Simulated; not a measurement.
Cell and atoms of amorphous Ge22O40:

```xyz
62
Lattice="10.0085 -0.2627 -0.3914 -0.2627 9.9436 -0.0837 -0.3914 -0.0837 10.3703" Properties=species:S:1:pos:R:3 pbc="T T T"
Ge     9.1797     2.9294     0.8321
Ge     2.4306     8.6263     5.7444
Ge     2.2782     3.1936     2.2659
Ge     8.1365    -0.0478     0.4522
Ge     3.0802     1.6567     4.8770
Ge     0.2634     8.3502     1.3001
Ge     8.2302     1.6991     5.5575
Ge     6.7690     2.8812     2.9945
Ge     8.8207     9.4770     3.1950
Ge     1.8738     3.7447     9.1672
Ge     7.6950     6.8376     7.7095
Ge     4.9781     6.7308     5.4849
Ge     5.0130     5.0427     1.6852
Ge     4.3860     0.9704     2.0251
Ge     2.3760     6.1620     7.5204
Ge     9.3892     4.7562     5.9099
Ge     4.5421     2.3393     7.5763
Ge    -0.0289     7.0130     3.9823
Ge     3.5661     7.8473     1.8592
Ge     6.5652    -0.1143     7.8060
Ge     0.4938     9.0511     8.7478
Ge     6.4423     4.3431     9.3669
O      2.2001     0.3859     5.7915
O      4.4050     9.3600     1.2195
O      5.8382     1.9665     1.7965
O      2.9712     1.8295     1.3499
O      4.0995     8.3501     5.2995
O      9.2214     3.0209     6.1411
O      2.0621     7.9728     7.4347
O      2.7525     5.4296     9.0621
O      5.0529     6.7885     1.5822
O      5.5285     4.2780     0.1707
O      5.0013     0.5985     7.3978
O      0.8226     3.7756     1.4581
O      4.1564     0.7837     3.7784
O      8.4409     3.9908    -0.3667
O      3.3355     4.6106     2.1149
O      9.3213     7.3957     7.9621
O      9.2793     1.2889     0.1714
O      0.1836     6.8281     2.2243
O      9.6122     5.1393     4.1929
O      6.8000     2.2384     4.6506
O      8.6399     7.8751     3.9576
O      7.8917     0.7745     7.0303
O      6.0621     4.5101     3.0376
O      8.7340     8.3838     0.0310
O      3.9794     2.7461     5.9322
O      1.9789     2.7195     3.9549
O      3.6589     5.8189     6.3764
O      6.0080     3.2762     8.0054
O      9.3041     0.7203     4.5420
O      6.6656     6.0405     8.9236
O      0.8789     5.2084     7.2262
O      7.7054    -0.1039     2.1929
O      6.5101     8.1211     7.1830
O      8.4433     2.9457     2.4392
O      1.5028     8.4239     0.0701
O      7.9111     5.5913     6.4370
O      1.4934     7.5375     4.7088
O      3.1685     2.5459     8.6361
O      0.3054     9.6359     2.5875
O      6.5008    -0.0014     9.5875
```

These are PBE, scalar-relativistic without spin-orbit coupling (plane waves to 420 eV, PAW) values and carry that method's errors. The usual formal charges leave 8 electrons over, so the level spacing at the Fermi energy parts defect or band states and needn't be the band gap.

It comes from a melt-quench run on a machine-learned potential (CHGNet), relaxed afterwards by DFT. O atoms were pushed apart under 1.9 Å during the dynamics, to hinder bonds among them. The hot cell started wider than the set density and was brought back towards it in steps. It is the lowest in DFT energy of 2 quenches. It is a model cell: composition and starting density were chosen by hand, and all elements were melted together. No dispersion term was used. Its density started from a set value of 3.98 and ended at 3.61 g/cm³. Cooling (nominally 170 K/ps over its main leg) ran many orders faster than in experiment, which tends to leave more defects and strain. A cell of this size samples the disorder only roughly. Volume and shape were free in the relaxation.

Bonds are counted up to Ge-Ge 2.81 Å, Ge-O 2.08 Å, O-O 1.58 Å. Two cations that share two anions don't count as bonded, nor two that share one unless they lie closer than Ge-Ge 2.57 Å.

Task: Give the coordination numbers, mean bond lengths and angles.

Result: 
```
Property                                                         Result
---------------------------------  ------------------------------------
Mean coordination of Ge by anions            3.64 (4 with 2, 18 with 4)
Mean coordination of O                                 2.00 (40 with 2)
Mean Ge-O bond                     1.786 Å (spread 0.035 Å, 80 counted)
Bond angle at Ge                               mean 109.0°, spread 5.3°
Bond angle at O                               mean 128.5°, spread 10.8°
```

Task: Which atoms depart from the most common coordination of their element?

Result: Ge10 has 2 (O60 1.84 Å, O30 1.90 Å); Ge12 has 2 (O49 1.83 Å, O27 1.85 Å); Ge19 has 2 (O24 1.84 Å, O31 1.85 Å); Ge21 has 2 (O38 1.87 Å, O57 1.94 Å).

Task: List the pairs of like atoms that count as bonded by the rules above.

Result: There are none by these rules.

Task: What Bader charges do the atoms carry, from a run on the zone centre alone?

Result: Means (range): Ge +2.19 e (+1.31 to +2.43), O -1.21 e (-1.26 to -1.18).
```tsv
atom	charge (e)
Ge1	+2.42
Ge2	+2.37
Ge3	+2.38
Ge4	+2.38
Ge5	+2.39
Ge6	+2.32
Ge7	+2.43
Ge8	+2.39
Ge9	+2.35
Ge10	+1.35
Ge11	+2.38
Ge12	+1.36
Ge13	+2.39
Ge14	+2.38
Ge15	+2.34
Ge16	+2.40
Ge17	+2.38
Ge18	+2.38
Ge19	+1.31
Ge20	+2.39
Ge21	+1.36
Ge22	+2.42
O23	-1.19
O24	-1.18
O25	-1.22
O26	-1.20
O27	-1.19
O28	-1.22
O29	-1.21
O30	-1.19
O31	-1.18
O32	-1.22
O33	-1.20
O34	-1.21
O35	-1.23
O36	-1.23
O37	-1.24
O38	-1.23
O39	-1.22
O40	-1.18
O41	-1.19
O42	-1.20
O43	-1.19
O44	-1.22
O45	-1.20
O46	-1.22
O47	-1.19
O48	-1.18
O49	-1.21
O50	-1.21
O51	-1.20
O52	-1.19
O53	-1.24
O54	-1.18
O55	-1.21
O56	-1.22
O57	-1.19
O58	-1.21
O59	-1.26
O60	-1.21
O61	-1.21
O62	-1.19
```
